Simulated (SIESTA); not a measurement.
Worked example: self-consistent single point of SrCa3 (P1, 4 atoms in the cell) in SIESTA.

Level of theory: GGA PBEsol, numerical atomic orbitals TZP, PseudoDojo PBEsol standard norm-conserving potentials (rewritten from UPF to PSML) run with SIESTA.

```yaml
crystal:
  lattice:
    - [0.00000, 4.51788, 4.51788]
    - [4.51788, 0.00000, 4.51788]
    - [4.51788, 4.51788, 0.00000]
  atoms:
    - { symbol: Sr, position: [0.00502, 0.99748, 0.99525] }
    - { symbol: Ca, position: [0.23970, 0.25792, 0.24915] }
    - { symbol: Ca, position: [0.75125, 0.74340, 0.75151] }
    - { symbol: Ca, position: [0.50403, 0.50120, 0.50409] }
```

Reference input (self-consistent single point, DFT, LDA PW92, numerical atomic orbitals TZP, PseudoDojo LDA standard norm-conserving potentials (rewritten from UPF to PSML)): XC.functional = LDA; XC.authors = PW92; potentials = PseudoDojo LDA standard; PAO.BasisSize = TZP; PAO.EnergyShift = 0.005 Ry; MeshCutoff = 350 Ry; kgrid.MonkhorstPack = 3 3 3; OccupationFunction = MP; OccupationMPOrder = 0; ElectronicTemperature = 2320.9 K; MaxSCFIterations = 150; SCF.Mixer.Method = Broyden. This run's input differs from it in these lines:

```diff
@@ -1,2 +1,2 @@
-# files in the folder: Sr.psml Ca.psml (PseudoDojo LDA standard)
+# files in the folder: Sr.psml Ca.psml (PseudoDojo PBEsol standard)
 SystemName  SrCa3
@@ -24,4 +24,4 @@
 
-XC.functional                LDA
-XC.authors                   PW92
+XC.functional                GGA
+XC.authors                   PBEsol
 PAO.BasisSize                TZP
```

Output, abridged:

```
        iscf     Eharris(eV)        E_KS(eV)     FreeEng(eV)     dDmax    Ef(eV) dHmax(eV)
   scf:    1    -4069.308357    -4080.792368    -4080.870355  1.831798 -3.558938  1.843939
   scf:    2    -4080.935457    -4080.865414    -4080.943288  0.051537 -3.579660  1.226468
   scf:    3    -4080.975532    -4080.926780    -4081.004638  0.097230 -3.623408  0.089489
   scf:    4    -4080.927142    -4080.926973    -4081.004784  0.002612 -3.624617  0.037530
   scf:    5    -4080.927117    -4080.927052    -4081.004823  0.001879 -3.624863  0.003488
   scf:    6    -4080.927065    -4080.927058    -4081.004824  0.000357 -3.624911  0.001246
   scf:    7    -4080.927067    -4080.927063    -4081.004824  0.000228 -3.624976  0.000841
   scf:    8    -4080.927069    -4080.927066    -4081.004824  0.000165 -3.625023  0.000555
   scf:    9    -4080.927070    -4080.927068    -4081.004824  0.000119 -3.625057  0.000369
   scf:   10    -4080.927071    -4080.927070    -4081.004825  0.000083 -3.625082  0.000238
SCF Convergence by DM+H criterion
max |DM_out - DM_in|         :     0.0000832745
max |H_out - H_in|      (eV) :     0.0002381942
SCF cycle converged after 10 iterations

Using DM_out to compute the final energy and forces

siesta: E_KS(eV) =            -4080.9271

siesta: E_KS - E_eggbox =     -4080.9271

siesta: Atomic forces (eV/Ang):
     1    0.140904   -0.031328   -0.065092
     2   -0.132500    0.201461    0.057520
     3    0.069367   -0.011347    0.114887
     4   -0.078712   -0.158267   -0.107684
   Tot   -0.000941    0.000519   -0.000369
   Max    0.201461
   Res    0.110869    sqrt( Sum f_i^2 / 3N )
   Max    0.201461    constrained

Stress tensor Voigt[x,y,z,yz,xz,xy] (kbar):      -28.18      -28.07      -28.07        0.24       -0.46        0.15
(Free)E + p*V (eV/cell)    -4077.7698
   [... lines left out ...]
siesta: FreeEng =     -4081.004825
siesta: Cell volume =        184.430451 Ang**3
siesta:          28.10346499         28.48606737  kBar
   [... lines left out ...]
              0.309   0.309
   4 10.052   1.993   1.213  -0.672   0.586   2.013   2.013   2.013   0.298
              0.298   0.298

mulliken: Qtot =       40.000

Mulliken Atomic Populations:
Atom #   charge [q] valence [e]  Species
     1     0.314478    9.685522  Sr
     2    -0.131420   10.131420  Ca
     3    -0.131300   10.131300  Ca
     4    -0.051758   10.051758  Ca
 Total     0.000000
```

The run converged in 10 iterations. Against the reference run the pressure goes from 2.04 to 2.81 GPa and the largest force goes from 0.238 to 0.248 eV/Å.

The starting cell comes from a database of computed structures (which also holds hypothetical and non-ambient phases and stackings), without a prior relaxation at this level. Its atoms were displaced at random from the sites of space group no. 225. The TZP basis made here has only s and p functions on Sr and Ca, though empty d states take part in the bonding of both metals. With this and the coarse 3 × 3 × 3 k-mesh, the absolute pressures aren't reliable and don't show whether the cell is compressed; only the shift between the two runs, made with the same kind of basis and mesh, is a rough guide to the change of functional.
